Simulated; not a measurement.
A bare Be wire along [11-20], 19 atoms a period, off equilibrium:

```yaml
crystal:
  lattice:
    - [19.00000, 0.00000, 0.00000]
    - [0.00000, 18.50000, 0.00000]
    - [0.00000, 0.00000, 2.27000]
  atoms:
    - { symbol: Be, position: [0.29307, 0.50000, 0.00000] }
    - { symbol: Be, position: [0.36204, 0.40351, 0.00000] }
    - { symbol: Be, position: [0.36204, 0.59649, 0.00000] }
    - { symbol: Be, position: [0.39653, 0.30703, 0.50000] }
    - { symbol: Be, position: [0.39653, 0.50000, 0.50000] }
    - { symbol: Be, position: [0.39653, 0.69297, 0.50000] }
    - { symbol: Be, position: [0.46551, 0.40351, 0.50000] }
    - { symbol: Be, position: [0.46551, 0.59649, 0.50000] }
    - { symbol: Be, position: [0.50000, 0.30703, 0.00000] }
    - { symbol: Be, position: [0.50000, 0.50000, 0.00000] }
    - { symbol: Be, position: [0.50000, 0.69297, 0.00000] }
    - { symbol: Be, position: [0.56898, 0.40351, 0.00000] }
    - { symbol: Be, position: [0.56898, 0.59649, 0.00000] }
    - { symbol: Be, position: [0.60347, 0.30703, 0.50000] }
    - { symbol: Be, position: [0.60347, 0.50000, 0.50000] }
    - { symbol: Be, position: [0.60347, 0.69297, 0.50000] }
    - { symbol: Be, position: [0.67245, 0.40351, 0.50000] }
    - { symbol: Be, position: [0.67245, 0.59649, 0.50000] }
    - { symbol: Be, position: [0.70693, 0.50000, 0.00000] }
```

These are PBE (plane waves to 420 eV, PAW) values and carry that method's errors. Mesh 1×1×28. No spin polarisation. One-dimensional cell, images about 11 Å apart. An idealised model, cut from the bulk lattice. Fermi–Dirac width 0.05 eV.

Question: What forces act on the atoms (eV/Å, in the order given)?

Answer: 
```
atom      Fx      Fy     Fz
----  ------  ------  -----
Be1    0.572   0.000  0.000
Be2   -0.277  -0.312  0.000
Be3   -0.277   0.312  0.000
Be4    0.469   0.334  0.000
Be5   -0.420   0.000  0.000
Be6    0.469  -0.334  0.000
Be7    0.548   0.002  0.000
Be8    0.548  -0.002  0.000
Be9   -0.082  -0.569  0.000
Be10  -0.396   0.000  0.000
Be11  -0.082   0.569  0.000
Be12   0.433   0.047  0.000
Be13   0.433  -0.047  0.000
Be14  -0.661   0.378  0.000
Be15  -0.048   0.000  0.000
Be16  -0.661  -0.378  0.000
Be17  -0.105   0.153  0.000
Be18  -0.105  -0.153  0.000
Be19  -0.360   0.000  0.000
```
